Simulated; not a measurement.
This concerns the strain energy of Ti2O3, cell A over cell B. The value is E(A) − E(B), in meV per atom.

A: Ti2O3 (corundum, R-3c), 30 atoms in the cell, strained: lattice held at the given values; metallic (partly filled levels) with PBE; spin state with PBE: run without spin, k-point mesh 7×7×2 on the run's own vectors.
```
CELL_PARAMETERS angstrom
      5.17005     0.00000     0.00000
     -2.58503     4.47740     0.00000
      0.00000     0.00000    13.44213
ATOMIC_POSITIONS crystal
  Ti 0.66667 0.33333 0.17986
  Ti 0.66667 0.33333 0.48680
  Ti 0.33333 0.66667 0.32014
  Ti 0.00000 0.00000 0.34653
  O  0.64625 0.66667 0.41667
  O  0.68708 0.00000 0.25000
  O  0.33333 0.97958 0.41667
  O  0.00000 0.68708 0.25000
  O  0.02042 0.35375 0.41667
  O  0.31292 0.31292 0.25000
  Ti 0.33333 0.66667 0.51320
  Ti 0.33333 0.66667 0.82014
  Ti 0.00000 0.00000 0.65347
  Ti 0.66667 0.33333 0.67986
  O  0.31292 0.00000 0.75000
  O  0.35375 0.33333 0.58333
  O  0.00000 0.31292 0.75000
  O  0.66667 0.02042 0.58333
  O  0.68708 0.68708 0.75000
  O  0.97958 0.64625 0.58333
  Ti 0.00000 0.00000 0.84653
  Ti 0.00000 0.00000 0.15347
  Ti 0.66667 0.33333 0.98680
  Ti 0.33333 0.66667 0.01320
  O  0.97958 0.33333 0.08333
  O  0.02042 0.66667 0.91667
  O  0.66667 0.64625 0.08333
  O  0.33333 0.35375 0.91667
  O  0.35375 0.02042 0.08333
  O  0.64625 0.97958 0.91667
```

B: Ti2O3 (corundum, R-3c), 30 atoms in the cell, strained: lattice held at the given values; metallic (partly filled levels) with PBE; spin state with PBE: run without spin, k-point mesh 7×7×2 on the run's own vectors.
```xyz
30
Lattice="5.1438 0.0000 0.0000 -2.5719 4.4547 0.0000 0.0000 0.0000 13.5796" Properties=species:S:1:pos:R:3 pbc="T T T"
Ti     2.5719     1.4849     2.4375
Ti     2.5719     1.4849     6.6156
Ti     0.0000     2.9698     4.3524
Ti     0.0000     0.0000     4.7007
O      1.6096     2.9698     5.6582
O      3.5343     0.0000     3.3949
O     -0.8048     4.3637     5.6582
O     -1.7671     3.0608     3.3949
O     -0.8048     1.5759     5.6582
O      0.8048     1.3939     3.3949
Ti     0.0000     2.9698     6.9640
Ti     0.0000     2.9698    11.1422
Ti     0.0000     0.0000     8.8789
Ti     2.5719     1.4849     9.2273
O      1.6096     0.0000    10.1847
O      0.9623     1.4849     7.9215
O     -0.8048     1.3939    10.1847
O      3.3767     0.0910     7.9215
O      1.7671     3.0608    10.1847
O      3.3767     2.8788     7.9215
Ti     0.0000     0.0000    11.4906
Ti     0.0000     0.0000     2.0891
Ti     2.5719     1.4849    13.4055
Ti     0.0000     2.9698     0.1742
O      4.1815     1.4849     1.1316
O     -1.6096     2.9698    12.4480
O      1.7671     2.8788     1.1316
O      0.8048     1.5759    12.4480
O      1.7671     0.0910     1.1316
O      0.8048     4.3637    12.4480
```

All numbers come from an electronic-structure code, plane waves with PAW, the program's default PAW set, cutoff 420 eV, 500 eV for r2SCAN. The structures are at rest with PBE, within the held lattices; other levels are single points on them. HSE06 runs on coarser k-point meshes, mended by the PBE difference between the two meshes. Neutral cells; Fermi-Dirac smearing of at most 0.05 eV in the solids, energies taken to zero width. The lattices are those relaxed with PBE or held as stated, so at other levels the solids can be strained, which adds to the spread. Larger cells are relaxed from a start prepared with the learned potential CHGNet till forces fall under 0.03 eV/Å, which some starts already meet. A dispersion term (D3(BJ), or D4 for r2SCAN) was computed beside these levels and is taken off wherever the name lacks it. The PAW files were made for PBE and serve at the other functionals too. Space groups of crystals are read within 0.01 Å. Nuclei at rest; no vibrational terms. Cells are local rest points, mostly with their start's symmetry. The state moves with the level: A is free of partly filled levels with HSE06 but metallic or partly filled with PBE; B is free of partly filled levels with HSE06 but metallic or partly filled with PBE.

Task: Estimate the value that HSE06 returns for this input.

Result: -2 meV/atom for A less B, too close to call.

Task: How does the value move with the functional?

Result: 
```csv
Level,value (meV/atom),less HSE06
PBE,4,6
r2SCAN,3,5
```

The levels shown span 6 meV/atom, from HSE06 (-2) to PBE (4).
